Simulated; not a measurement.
zinc blende CdSe, (110) cell, strained to MgSe (CdSe held in this type, which need not be the stable form; held in plane at the lattice of MgSe): strain -3.24 and -3.25 % in plane, +3.26 % along the normal after relaxing.

```yaml
crystal:
  lattice:
    - [4.23930, 0.00000, 0.00000]
    - [0.00000, 5.99490, 0.00000]
    - [0.00000, 0.00000, 4.52416]
  atoms:
    - { symbol: Cd, position: [0.00000, 0.99284, 0.00000] }
    - { symbol: Se, position: [0.50000, 0.25716, 0.00000] }
    - { symbol: Cd, position: [0.50000, 0.49284, 0.50000] }
    - { symbol: Se, position: [0.00000, 0.75716, 0.50000] }
```

Methods: PBE (plane waves to 420 eV, PAW); r2SCAN (plane waves to 500 eV, PAW); PBE with spin-orbit coupling (plane waves to 420 eV, PAW); HSE06 (plane waves to 420 eV, PAW). Geometries and values that name no level are of the first. Values not marked SOC have no spin–orbit coupling; PBE gaps are too small against experiment. Its k-point mesh 7×5×7, Fermi–Dirac width 0.01 eV. HSE06 ran on meshes of its own (5×4×5); its edges and gaps are taken over the mesh and over extra points off it, mostly where PBE has its edges.

All levels ran on one geometry.

```csv
level,mesh,gap (eV),valence edge over the mean potential (eV),conduction edge (eV)
PBE,7×5×7,0.44,0.70,1.14
r2SCAN,7×5×7,0.91,0.40,1.31
HSE06,5×4×5,?,?,?
PBE+SOC,7×5×7,0.35,0.79,1.14
```

Task: Complete the blanks.

Result: 
- HSE06, gap (eV): 1.35
- HSE06, valence edge over the mean potential (eV): 0.12
- HSE06, conduction edge (eV): 1.47
